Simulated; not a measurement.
Worked example: self-consistent single point of Cd3Pt (I4mm, 4 atoms in the cell) in the unnamed code.

Computed with LDA (PW92), harder PAW files (source: dft) made with PBE (plane waves; the unnamed code).

```yaml
crystal:
  lattice:
    - [-2.08638, 2.08638, 4.33726]
    - [2.08638, -2.08638, 4.33726]
    - [2.08638, 2.08638, -4.33726]
  atoms:
    - { symbol: Cd, position: [0.75000, 0.25000, 0.50000] }
    - { symbol: Cd, position: [0.25000, 0.75000, 0.50000] }
    - { symbol: Cd, position: [0.50576, 0.50576, 0.00000] }
    - { symbol: Pt, position: [0.00000, 0.00000, 0.00000] }
```

Reference input (self-consistent single point, DFT, LDA (PW92), plane waves, default PAW files made with PBE): basis.ecutwfc = 420 eV; kpoints.mp_grid.grid = 7 7 7; hamiltonian.xc = lda; hamiltonian.pseudopotentials = {kind: paw} (the program's default PAW files); scf.occupations.method = fermi_dirac; scf.occupations.width = 0.1 eV. This run's input differs from it in these lines:

Unnamed-code input:
```diff
@@ -12,3 +12,3 @@
 basis:
-  ecutwfc: 420.0
+  ecutwfc: 255.0
 kpoints:
@@ -20,2 +20,3 @@
     kind: paw
+    source: dft
 scf:
```

Output (repeated stretches shortened):

```
SCF iter   1: F=—  HF=-36586.033875 eV  |F-HF|=—  |Δ(HF+E_count)|=         —  Δρ=2.28e-1  dr2=4.90e1  ethr=3.10e-3  ⟨swp⟩=5.2  Hψ=5726  notcnv=0  defer=3
all-band conjugate gradients solve this SCF's bands
preconditioner: auto → Kerker (q_TF=auto, 2.743 Å⁻¹)
SCF iter   2: F=—  HF=-36577.920837 eV  |F-HF|=—  |Δ(HF+E_count)|=    8.11e0  Δρ=1.17e-1  dr2=1.47e1  ethr=3.10e-3  ⟨swp⟩=2.1  Hψ=4030  notcnv=0  defer=43
   [... lines left out ...]
SCF iter   6: F=—  HF=-36575.139712 eV  |F-HF|=—  |Δ(HF+E_count)|=   1.49e-4  Δρ=1.90e-4  dr2=3.32e-5  ethr=6.16e-7  ⟨swp⟩=2.0  Hψ=2128  notcnv=0  defer=56
SCF iter   7: F=—  HF=-36575.139718 eV  |F-HF|=—  |Δ(HF+E_count)|=   6.19e-6  Δρ=4.01e-5  dr2=1.80e-6  ethr=4.26e-8  ⟨swp⟩=2.4  Hψ=2396  notcnv=0  defer=56
SCF iter   8: F=—  HF=-36575.139717 eV  |F-HF|=—  |Δ(HF+E_count)|=   4.12e-7  Δρ=1.15e-5  dr2=1.90e-7  ethr=2.31e-9  ⟨swp⟩=2.0  Hψ=2108  notcnv=0  defer=56
SCF iter   9: F=-36575.139717 eV  HF=-36575.139717 eV  |F-HF|=7.23e-9  |Δ(HF+E_count)|=   4.75e-8  Δρ=3.45e-6  dr2=1.11e-8  ethr=1.28e-10  ⟨swp⟩=8.4  Hψ=5810  notcnv=0
SCF 1 converged in 9 iterations: F = -36575.139717 eV  dr2 = 1.11e-8
Free energy (F): -36575.139717 eV
Internal energy: -36575.105673 eV  (E = F + TS)
E sigma→0 (E₀):  -36575.122695 eV
Entropy (-TS):   -0.034045 eV (-8.511 meV/atom)
Fermi energy:    16.584318 eV
--- Forces (eV/Å), atoms counted from 1 ---
  atom   1  Cd     0.00000000     0.00000000     0.25301223
  atom   2  Cd    -0.00000000    -0.00000000     0.25301223
  atom   3  Cd    -0.00000000     0.00000000    -0.44178101
  atom   4  Pt    -0.00000000     0.00000000    -0.06424094
--- Stress (GPa, compression-positive) ---
       -8.856720       0.000000       0.000000
        0.000000      -8.856720       0.000000
        0.000000       0.000000      -8.190137
  P = ⅓ Tr σ = -8.6345 GPa (-86.345 kbar)
  The stress holds the Pulay correction. Without it, at fixed plane waves, as pw.x and ABINIT print it: P = -573.1155 GPa
```

The run converged in 9 iterations. Against the reference run the pressure stays near -8.63 GPa while the zz stress (positive for compression) goes from -8.54 to -8.19 GPa and the largest force goes from 0.196 to 0.442 eV/Å.

The starting cell comes from a database of computed structures (which also holds hypothetical and non-ambient phases and stackings), without a prior relaxation at this level. Its lattice was rescaled by up to half a per cent. One atom was moved a little off its site on purpose. Spin polarisation is off. The unnamed code's pressure includes its estimate of the finite-basis (Pulay) stress. Without the estimate this run gives -573.12 GPa. The cutoff lies below the one recommended for these files, and the basis is far from converged, as the size of the Pulay correction shows. This run's forces and stress are therefore not to be trusted, and the pressure's closeness to the reference run's is no sign of convergence.
